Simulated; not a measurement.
Output of an unnamed-code run (abridged):

```
WARN dft: RAYON_NUM_THREADS=1 ignored (pool sized by the plan → 1); use --threads N
Pseudopotentials: kind: paw
Pseudopotential: Cs, paw, valence charge 9
Pseudopotential: Ca, paw, valence charge 10
Pseudopotential: H, paw, valence charge 1
Crystal: 5 atoms, lattice volume = 98.687 Å³
Basis set: ecut = 420.4159175005146 eV, 1935 PW (Γ), exchange–correlation on 64×64×64 points (8 copies of the dense FFT grid, shifted against one another)
Bands: 16, of which v1, the nominal top of the filled ones, is band 11 counted from 1 (10 counted from 0)
Symmetry: 48 space group operations
Space group: Pm-3m (ITA 221), of the structure as read, at distance tolerance 4.6e-5 Å
k-points: 20 of 216
PAW frozen core: Cs, regenerated for the run's functional, and the local potential with it
PAW frozen core: Ca, regenerated for the run's functional, and the local potential with it
Initial density: superposition of atomic densities (neutral atoms: chi_scale 0, normalization atom), corrected by the library's trained network
Initial wavefunctions: pseudopotential atomic-orbital guess
Eigensolver: davidson
Functional: x = pbesol(κ = 0.804, μ = 0.12345679012345678), c = pbesol(β = 0.046)
SCF iter   1: F=—  HF=-7428.529961 eV  |F-HF|=—  |Δ(HF+E_count)|=         —  Δρ=6.40e-3  dr2=3.68e-2  ethr=1.77e-3  ⟨swp⟩=8.3  Hψ=2187  notcnv=0
all-band conjugate gradients solve this SCF's bands
preconditioner: auto → Resta (q_TF=auto, 2.124 Å⁻¹)
SCF iter   2: F=—  HF=-7428.520051 eV  |F-HF|=—  |Δ(HF+E_count)|=   9.91e-3  Δρ=2.77e-3  dr2=7.47e-3  ethr=1.67e-4  ⟨swp⟩=1.6  Hψ=510  notcnv=0  defer=1
SCF iter   3: F=—  HF=-7428.517901 eV  |F-HF|=—  |Δ(HF+E_count)|=   2.15e-3  Δρ=2.82e-4  dr2=5.09e-5  ethr=3.39e-5  ⟨swp⟩=2.0  Hψ=444  notcnv=0  defer=20
SCF iter   4: F=—  HF=-7428.517955 eV  |F-HF|=—  |Δ(HF+E_count)|=   5.40e-5  Δρ=7.52e-5  dr2=4.27e-6  ethr=2.31e-7  ⟨swp⟩=2.0  Hψ=501  notcnv=0  defer=20
SCF iter   5: F=—  HF=-7428.517960 eV  |F-HF|=—  |Δ(HF+E_count)|=   4.67e-6  Δρ=1.50e-5  dr2=2.27e-7  ethr=1.94e-8  ⟨swp⟩=2.6  Hψ=452  notcnv=0  defer=20
SCF iter   6: F=-7428.517960 eV  HF=-7428.517960 eV  |F-HF|=3.43e-9  |Δ(HF+E_count)|=   2.39e-7  Δρ=2.26e-6  dr2=8.34e-9  ethr=4.55e-10  ⟨swp⟩=8.0  Hψ=1586  notcnv=0
SCF 1 converged in 6 iterations: F = -7428.517960 eV  dr2 = 8.34e-9
SCF converged after 6 iterations
Free energy (F): -7428.517960 eV
Harris-Foulkes:  -7428.517960 eV  (|F-HF|=3.43e-9)
Internal energy: -7428.517960 eV  (E = F + TS)
E sigma→0 (E₀):  -7428.517960 eV
Fermi energy:    4.384408 eV
--- Per-component energies (eV) ---
  E_band       = -219.791843
  E_kinetic    = 458.359306
  E_local      = -1098.491670  (includes V_loc(G=0)·N_el)
  E_nonlocal   = 99.488805
  E_hartree    = 369.769773
  E_xc         = -334.723857
  E_vxc        = -330.598198  (∫ρ·V_xc dr)
  E_paw        = -5821.488068  (= ΣΔE_a)
  E_vpaw       = -88.087514  (= ΣTr[D̂ρ^β])
  E_aug_tail   = -0.003337  (compensation charges beyond the density's cutoff)
  E_ewald      = -1101.691865
  E_core_change = 0.262954  (= ΣΔE_core)
  E_smearing   = -0.000000  (= −TS)
  E_closure    = 0.000000  (closes the sum)
  Σ components = -7428.517960   (vs F -7428.517960, Δ=0.00e0)
--- Forces (eV/Å), atoms counted from 1 ---
  atom   1  Cs    -0.00000000     0.00000000     0.00000000
   [... zero for the other atoms too ...]
  max |Σ_I F_I| component: 6.14e-29 eV/Å
--- Stress (GPa, compression-positive) ---
       -1.207878       0.000000      -0.000000
        0.000000      -1.207878       0.000000
        0.000000       0.000000      -1.207878
  P = ⅓ Tr σ = -1.2079 GPa (-12.079 kbar)
  The stress holds the Pulay correction. Without it, at fixed plane waves, as pw.x and ABINIT print it: P = -1.2538 GPa
--- Band table (eV; the first three rows and the last of 20) ---
  k-point 0: bands = ["-35.8956", "-17.2139", "-16.9847", "-16.9847", "-16.9847", "-3.9205", "-3.9205", "-3.9205", "0.1562", "2.2628", "2.2628", "8.4432", "8.4432", "8.4432", "9.3181", "9.3181"]
  k-point 1: bands = ["-35.8954", "-17.2170", "-16.9844", "-16.9844", "-16.9818", "-4.0713", "-3.9120", "-3.9120", "0.4367", "2.3237", "2.3429", "8.3408", "8.3408", "8.5199", "8.8117", "9.2396"]
  k-point 2: bands = ["-35.8950", "-17.2240", "-16.9837", "-16.9837", "-16.9753", "-4.3388", "-3.8950", "-3.8950", "1.1034", "2.3442", "2.4556", "8.0384", "8.2014", "8.2014", "8.6154", "8.6963"]
  k-point 19: bands = ["-35.8935", "-17.1509", "-17.0069", "-17.0069", "-17.0069", "-4.2149", "-4.2149", "-4.2149", "2.3156", "2.3156", "2.3156", "7.5136", "7.5136", "7.5136", "7.8483", "8.9090"]
```

The structure:

```xyz
5
Lattice="4.6212 0.0000 0.0000 0.0000 4.6212 0.0000 0.0000 0.0000 4.6212" Properties=species:S:1:pos:R:3 pbc="T T T"
Cs     0.0000     0.0000     0.0000
Ca     2.3106     2.3106     2.3106
H      2.3106     0.0000     2.3106
H      0.0000     2.3106     2.3106
H      2.3106     2.3106     0.0000
```

Task: Write an input that gives this output.

Result: Other spellings and defaults could give the same log, and not every line can be read from it. The input that was run (DFT, PBEsol, plane waves, default PAW files made with PBE):

Unnamed-code input:
```yaml
crystal:
  lattice:
    - [4.62119000, 0.00000000, 0.00000000]
    - [0.00000000, 4.62119000, 0.00000000]
    - [0.00000000, 0.00000000, 4.62119000]
  atoms:
    - { symbol: Cs, position: [0.00000000, 0.00000000, 0.00000000] }
    - { symbol: Ca, position: [0.50000000, 0.50000000, 0.50000000] }
    - { symbol: H, position: [0.50000000, 0.00000000, 0.50000000] }
    - { symbol: H, position: [0.00000000, 0.50000000, 0.50000000] }
    - { symbol: H, position: [0.50000000, 0.50000000, 0.00000000] }
basis:
  ecutwfc: 30.9 Ry
kpoints:
  mp_grid: { grid: [6, 6, 6] }
hamiltonian:
  xc: pbesol
  pseudopotentials: { kind: paw }
scf:
  occupations: { method: fermi_dirac, width: 0.0007 Ry }
output:
  forces: true
  eigenvalues: true
  stress: true
```

The starting cell comes from a database of computed structures (which also holds hypothetical and non-ambient phases and stackings), without a prior relaxation at this level. The unnamed code's pressure includes its estimate of the finite-basis (Pulay) stress.

The unnamed code is a program for electronic structure.
